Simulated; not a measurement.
Cubic perovskite PbTiO3 (cubic high-temperature phase) was calculated with LDA (PAW).

Settings: plane-wave cutoff 520 eV, 6×6×6 k mesh, no spin polarisation, scalar-relativistic PAW data made under PBE.

Computed at the level's own relaxed cell.

Elastic tensor (GPa, Voigt notation, ions relaxed):

```
  346.9   135.2   135.2     0.0     0.0     0.0
  135.2   346.9   135.2     0.0     0.0     0.0
  135.2   135.2   346.9     0.0     0.0     0.0
    0.0     0.0     0.0   105.1     0.0     0.0
    0.0     0.0     0.0     0.0   105.1     0.0
    0.0     0.0     0.0     0.0     0.0   105.1
```

Problem. Work out the Voigt, Reuss and Hill averages of the bulk and shear moduli, Young's modulus and Poisson's ratio from the printed constants.

Solution. K_V = [C11 + C22 + C33 + 2(C12 + C13 + C23)]/9 = [1040.7 + 2 × 405.6]/9 = 205.8 GPa. G_V = [1040.7 − 405.6 + 3 × 315.3]/15 = 105.4 GPa. From the compliances S = C⁻¹, K_R = 205.8 and G_R = 105.4 GPa. Hill means: K = 205.8, G = 105.4 GPa. E = 9KG/(3K + G) = 270 GPa, ν = (3K − 2G)/(6K + 2G) = 0.28, K/G = 1.95.

Note: the relaxation could not lower the start's symmetry, so the cell can be a saddle point above a distorted one.

Spin–orbit coupling is not included; it can shift volumes and moduli of such heavy elements.
